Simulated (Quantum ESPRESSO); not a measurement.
Input and output of a dielectric-response calculation for GaP (F-43m, 2 atoms in the cell) (Quantum ESPRESSO).

Method: PBE, SSSP 1.1.2 efficiency (PBE) pseudopotentials (plane waves; Quantum ESPRESSO).

```
CELL_PARAMETERS angstrom
      0.00000     2.72581     2.72581
      2.72581     0.00000     2.72581
      2.72581     2.72581     0.00000
ATOMIC_POSITIONS crystal
  Ga 0.00000 0.00000 0.00000
  P  0.25000 0.25000 0.25000
```

Reference input (self-consistent single point, DFT, PBE, plane waves, SSSP 1.1.2 efficiency (PBE) pseudopotentials): ecutwfc = 70 Ry; ecutrho = 560 Ry; occupations = fixed; potentials = {Ga: Ga.pbe-dn-kjpaw_psl.1.0.0.UPF, P: P.pbe-n-rrkjus_psl.1.0.0.UPF}; K_POINTS = automatic 10 10 10 0 0 0; nbnd = 17; conv_thr = 1e-10 Ry. This run's input differs from it in these lines:

```diff
@@ -27,3 +27,3 @@
 K_POINTS automatic
-10 10 10  0 0 0
+15 15 15  0 0 0
 CELL_PARAMETERS angstrom
```

Step 2 (ph.x):

```fortran
phonons at the zone centre
&inputph
   outdir = './work',
   tr2_ph = 1.0d-14,
   trans = .false.,
   epsil = .true.,
   zeu = .true.,
/
0.0 0.0 0.0
```

Output (repeated stretches shortened):

Output of step 1:

```
     Self-consistent Calculation

     iteration #  1     ecut=    70.00 Ry     beta= 0.70

---- Real-time Memory Report at c_bands before calling an iterative solver
           244 MiB given to the printing process from OS
           131 MiB allocation reported by mallinfo(arena+hblkhd)
------------------

     Threshold (ethr) on eigenvalues was too large:
     Diagonalizing with lowered threshold

---- Real-time Memory Report at c_bands before calling an iterative solver
           334 MiB given to the printing process from OS
           146 MiB allocation reported by mallinfo(arena+hblkhd)
------------------

   [... lines left out ...]

---- Real-time Memory Report at c_bands before calling an iterative solver
           356 MiB given to the printing process from OS
           165 MiB allocation reported by mallinfo(arena+hblkhd)
------------------

     total energy              =    -292.03377283 Ry
     estimated scf accuracy    <          1.5E-09 Ry

     iteration # 22     ecut=    70.00 Ry     beta= 0.70

---- Real-time Memory Report at c_bands before calling an iterative solver
           356 MiB given to the printing process from OS
           165 MiB allocation reported by mallinfo(arena+hblkhd)
------------------
     End of self-consistent calculation

     highest occupied, lowest unoccupied level (ev):     7.0769    8.6839

!    total energy              =    -292.03377283 Ry
     estimated scf accuracy    <          3.0E-11 Ry

      -> PAW hartree energy AE =     143.66424415 Ry
      -> PAW hartree energy PS =    -141.94340842 Ry
      -> PAW xc energy AE      =    -150.99215905 Ry
      -> PAW xc energy PS      =      37.92871534 Ry
      -> total E_H with PAW    =      74.97659458 Ry
      -> total E_XC with PAW   =    -155.67266752 Ry

     convergence has been achieved in  22 iterations

     Forces acting on atoms (cartesian axes, Ry/au):

     atom    1 type  1   force =     0.00000000    0.00000000    0.00000000
     atom    2 type  2   force =     0.00000000    0.00000000    0.00000000

     Total force =     0.000000     Total SCF correction =     0.000000

          total   stress  (Ry/bohr**3)                   (kbar)     P=       23.45
   0.00015943   0.00000000  -0.00000000           23.45        0.00       -0.00
   0.00000000   0.00015943   0.00000000            0.00       23.45        0.00
   0.00000000   0.00000000   0.00015943            0.00        0.00       23.45

   JOB DONE.
```

Output of step 2:

```
     Reading xml data from directory:

     ./work/pwscf.save/
     file Ga.pbe-dn-kjpaw_psl.1.0.0.UPF: wavefunction(s)  4S renormalized

     G-vector sticks info
     --------------------
     sticks:   dense  smooth     PW     G-vecs:    dense   smooth      PW
     Sum        2053    1027    313                61239    21595    3527

     Reading collected, re-writing distributed wavefunctions in ./work/

     Number and degeneracy of irreps per q-point
       N         xq(1)         xq(2)         xq(3)   N irreps
       1   0.000000000   0.000000000   0.000000000       2
        3   3

     Calculation of q =    0.0000000   0.0000000   0.0000000

     phonons at the zone centre

     bravais-lattice index     =            0
     lattice parameter (alat)  =       7.2847  a.u.
     unit-cell volume          =     273.3464 (a.u.)^3
     number of atoms/cell      =            2
     number of atomic types    =            2
     kinetic-energy cut-off    =      70.0000  Ry
     charge density cut-off    =     560.0000  Ry
     convergence threshold     =      1.0E-14
     beta                      =       0.7000
     number of iterations used =            4
     Exchange-correlation= PBE
                           (   1   4   3   4   0   0   0)

     crystal axes: (cart. coord. in units of alat)
               a(1) = (  0.0000  0.7071  0.7071 )
               a(2) = (  0.7071  0.0000  0.7071 )
               a(3) = (  0.7071  0.7071  0.0000 )

     reciprocal axes: (cart. coord. in units 2 pi/alat)
               b(1) = ( -0.7071  0.7071  0.7071 )
               b(2) = (  0.7071 -0.7071  0.7071 )
               b(3) = (  0.7071  0.7071 -0.7071 )

     Atoms inside the unit cell:

     Cartesian axes

     site n.  atom      mass           positions (alat units)
        1  Ga     69.7230   tau(    1) = (    0.00000    0.00000    0.00000  )
        2  P      30.9738   tau(    2) = (    0.35355    0.35355    0.35355  )

     25 Sym.Ops. (with q -> -q+G )

     G cutoff =  752.7438  (  61239 G-vectors)     FFT grid: ( 60, 60, 60)
     number of k points=   120

     ./Ga.pbe-dn-kjpaw_psl.1.0.0.UPF
     Pseudo is Projector augmented-wave + core cor, Zval = 13.0
     Shape of augmentation charge: PSQ
     Using radial grid of 1205 points,  6 beta functions with:
     Q(r) pseudized with 0 coefficients

     ./P.pbe-n-rrkjus_psl.1.0.0.UPF
     Pseudo is Ultrasoft + core correction, Zval =  5.0
     Using radial grid of 1147 points,  6 beta functions with:
     Q(r) pseudized with 0 coefficients

     Mode symmetry, T_d (-43m)  point group:

     Electric field:
     Dielectric constant
     Born effective charges as d Force / d E

     Atomic displacements:
     There are    2 irreducible representations

     Representation     1      3 modes -  To be done

     Representation     2      3 modes -  To be done

     Electric Fields Calculation

      iter #   1   av.it.:   7.6
      thresh= 1.000E-02 alpha_mix =  0.700 |ddv_scf|^2 =  6.257E-08

      iter #   2   av.it.:  18.1
      thresh= 2.501E-05 alpha_mix =  0.700 |ddv_scf|^2 =  5.536E-09

   [... 5 blocks of this kind left out ...]

      iter #   8   av.it.:  25.5
      thresh= 2.463E-08 alpha_mix =  0.700 |ddv_scf|^2 =  4.031E-16

     End of electric fields calculation

          Dielectric constant in cartesian axis

          (      10.373958854      -0.000000000       0.000000000 )
          (       0.000000000      10.373958854      -0.000000000 )
          (       0.000000000       0.000000000      10.373958854 )

          Effective charges (d Force / dE) in cartesian axis without acoustic sum rule applied (asr)

           atom    1  Ga    Mean Z*:        2.15692
      Ex  (        2.15692       -0.00000        0.00000 )
      Ey  (       -0.00000        2.15692       -0.00000 )
      Ez  (        0.00000       -0.00000        2.15692 )
           atom    2  P     Mean Z*:       -2.15503
      Ex  (       -2.15503        0.00000        0.00000 )
      Ey  (        0.00000       -2.15503       -0.00000 )
      Ez  (        0.00000        0.00000       -2.15503 )

          Effective charges Sum: Mean:        0.00189
              0.00189       -0.00000        0.00000
             -0.00000        0.00189       -0.00000
              0.00000       -0.00000        0.00189

          Effective charges (d Force / dE) in cartesian axis with asr applied:
           atom    1  Ga    Mean Z*:        2.15597
      E*x (        2.15597       -0.00000       -0.00000 )
      E*y (       -0.00000        2.15597       -0.00000 )
      E*z (       -0.00000       -0.00000        2.15597 )
           atom    2  P     Mean Z*:       -2.15597
      E*x (       -2.15597        0.00000        0.00000 )
      E*y (        0.00000       -2.15597        0.00000 )
      E*z (        0.00000        0.00000       -2.15597 )
   JOB DONE.
```

The run converged in 22 iterations.  The full log also holds: “c_bands:  1 eigenvalues not converged”.

Summary of the result:
```
Quantity                                                                                            Result
----------------------------------------------------------------------------------------  ----------------
Free energy E − TS                                                                           -3973.3219 eV
Top of the valence band (on the code's own zero)                                                   7.08 eV
Gap on the k-point mesh                                                                            1.61 eV
Pressure                                                                                          2.35 GPa
ε∞ at this k-point mesh, which may be far from converged in small-gap cells (xx, yy, zz)  10.4, 10.4, 10.4
Born charges at this mesh (mean of the diagonal, e)                                       Ga 2.16, P -2.16
```

The starting cell comes from a database of computed structures (which also holds hypothetical and non-ambient phases and stackings), without a prior relaxation at this level.
